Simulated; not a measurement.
Structures of equal composition on the (100) surface of rock-salt TiN: Mg on all Ti sites of the second plane; Mg on all Ti sites of the top plane. The slabs share one bottom face, and each structure is named by its start. These are constructed structures in small cells; real faces may alloy, dewet or reconstruct in larger ones, and not all known structures of the face are among them. Slabs of about 13 Å with all that they carry, Fermi-Dirac smearing of 0.1 eV. Bottom of the slabs: a bare face, its two planes held. Relaxed from the named starts with such symmetry as they have, on meshes of like density; energies extrapolated to zero smearing; no spin-orbit coupling, no U. Spin-polarised runs, if any, are marked in brackets, and their order is one that fits the cell; the others ran without spin.

Host crystal: rock-salt TiN, a metal or without a clear band gap (PBE).

The numbers are results of PBE (plane waves to 420 eV, PAW), not measurements.

Question: Put the candidates in order of energy per 1x1 cell, lowest first, for PBE.

Answer: Mg on all Ti sites of the top plane (0.000 eV), Mg on all Ti sites of the second plane (0.076 eV)
